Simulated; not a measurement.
# Band gap of HfSiO4 (I4₁/amd, No. 141, 12 atoms in the cell; start COD 9000852) at several levels of theory

No measured value is used here.

| level (code) | value (eV) | cell (Å³/atom) |
|---|---|---|
| LDA | 5.26 | 10.73 |
| PBE+SOC | 5.44 (indirect) | 10.73 |
| PBEsol | 5.35 | 10.73 |
| r²SCAN+SOC | 6.01 (indirect) | 10.73 |
| r²SCAN+rVV10 | 6.02 | 10.71 |
| B3LYP (VWN-RPA form) | 7.53 | 10.73 |
| dielectric-dependent PBEsol hybrid | 7.95 | 10.73 |
| HSE06 | (withheld) | 10.73 |
| PBE0 | 8.04 | 10.73 |
| r²SCAN0 | (withheld) | 10.73 |
| Hartree–Fock | (withheld) | 10.73 |

Question: Fill in the missing entries.

Answer: 
- HSE06, value (eV): 7.27
- r²SCAN0, value (eV): 8.44
- Hartree–Fock, value (eV): 16.58

Computed values are for a static lattice. Spin–orbit coupling is included only where a level's name says +SOC; with heavier elements it mostly lowers gaps and can invert bands.  The dielectric-dependent PBEsol hybrid took an exact-exchange fraction of 0.250 (1/ε∞ as computed). Values are at the measured cell; r²SCAN+rVV10 at the level's own equilibrium cell. Cutoffs and k meshes differ between the levels. The program's density-functional and Hartree–Fock values are scalar-relativistic unless marked +SOC, with PAW data made under PBE.
